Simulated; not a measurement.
Structures of equal composition on the (111) surface of silicon: Ge on all surface atoms, no caps; Ge on all atoms bonded under the surface atoms, no caps. The slabs share one bottom face, and each structure is named by its start. These are constructed structures in small cells; real faces may alloy, dewet or reconstruct in larger ones, and not all known structures of the face are among them. Slabs of about 14 Å, Fermi-Dirac smearing of 0.025 eV. Bottom of the slabs: built like the top, H on every dangling bond, free. Relaxed from the named starts with such symmetry as they have, on meshes of like density; energies extrapolated to zero smearing; no spin polarisation, no spin-orbit coupling, no U. Symmetry keeps the surface atoms of each structure level and alike, so the bare dangling bonds can neither buckle nor reconstruct, and magnetic order on them was not tried.

Level of theory: PBE (plane waves to 420 eV, PAW).

Q: Rank these by energy per 1x1 cell (lowest first), as PBE gives it.

A: Ge on all surface atoms, no caps (0.000 eV, no gap on the mesh), Ge on all atoms bonded under the surface atoms, no caps (0.269 eV, no gap on the mesh)
